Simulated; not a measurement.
A run: C with a change (two layers a cell, second shifted by (a₁+a₂)/3, start P6_3/mmc); PBE-D3(BJ), PAW, 420 eV (without spin-orbit coupling).

Input:

Input:
```yaml
crystal:
  lattice:
    - [2.4649988146, 0, 0]
    - [-1.2324994073, 2.1347515938, 0]
    - [0, 0, 6.7293101563]
  atoms:
    - { symbol: C, position: [0.3333333333, 0.6666666667, 0.25] }
    - { symbol: C, position: [0, 0, 0.25] }
    - { symbol: C, position: [0, 0, 0.75] }
    - { symbol: C, position: [0.6666666667, 0.3333333333, 0.75] }
basis: { ecutwfc: 420, ecutrho_ratio: 4, xc_grid: 2, fft_grid_basis: typed }
kpoints: { mp_grid: { grid: [15, 15, 5] } }
hamiltonian:
  xc: pbe
  dispersion: d3bj
  pseudopotentials: { kind: paw }
scf: { occupations: { method: fermi_dirac, width: 0.05 }, convergence: { dr2_threshold: 0.0000000004 } }
output: { forces: true, stress: true }
checkpoint: { write: state.ck, write_every: 1000 }
```

Output (explanatory and most iteration lines left out):

```
Pseudopotential: C, paw, valence charge 4
Crystal: 4 atoms, lattice volume = 35.411 Å³
Basis set: ecut = 420 eV, 665 PW (Γ), exchange–correlation on 36×36×90 points (8 copies of the dense FFT grid, shifted against one another)
Bands: 12, of which v1, the nominal top of the filled ones, is band 8 counted from 1 (7 counted from 0)
Symmetry: 24 space group operations
Space group: P63/mmc (ITA 194), of the structure as read, at distance tolerance 3.3e-5 Å
k-points: 81 of 1125
Functional: x = pbe(κ = 0.804, μ = 0.2195149727645171), c = pbe(β = 0.06672455060314922)
SCF iter   1: F=—  HF=-1004.337862 eV  |F-HF|=—  |Δ(HF+E_count)|=         —  Δρ=2.60e-3  dr2=1.97e-3  ethr=1.77e-3  ⟨swp⟩=5.9  Hψ=5378  notcnv=0
SCF iter   2: F=—  HF=-1004.338415 eV  |F-HF|=—  |Δ(HF+E_count)|=   5.53e-4  Δρ=1.56e-3  dr2=8.57e-4  ethr=1.23e-5  ⟨swp⟩=1.9  Hψ=1997  notcnv=0
SCF 1 converged in 6 iterations: F = -1004.338425 eV  dr2 = 3.26e-10
SCF converged after 6 iterations
Free energy (F): -1004.338425 eV
Internal energy: -1004.337143 eV  (E = F + TS)
E sigma→0 (E₀):  -1004.337784 eV
Entropy (-TS):   -0.001282 eV (-0.321 meV/atom)
Fermi energy:    6.944896 eV
  E_disp       = -0.623317  (pairwise vdW)
--- Forces (eV/Å), atoms counted from 1 ---
  atom   1  C      0.00000000     0.00000000     0.00000000
  atom   2  C      0.00000000    -0.00000000     0.00000000
  atom   3  C      0.00000000     0.00000000     0.00000000
  atom   4  C      0.00000000    -0.00000000     0.00000000
--- Stress (GPa, compression-positive) ---
        0.002083      -0.000000       0.000000
        0.000000       0.002083       0.000000
        0.000000       0.000000       0.008807
  P = ⅓ Tr σ = 0.0043 GPa (0.043 kbar)
```

Stability against distortions to lower symmetry was not tested. The cell is C in the graphite type structure (space group P6_3/mmc, No. 194; layered, stacked along the Cartesian z axis), after this change: the layers are restacked (two layers a cell, second shifted by (a₁+a₂)/3, start P6_3/mmc; shifts [u, v] are in units of the layer's in-plane vectors (at 120° in hexagonal layers), while a₁, a₂ are such vectors taken at 60°) and relaxed. This shift gives ordinary AB-stacked graphite again, with the same cell and energy as without the change.
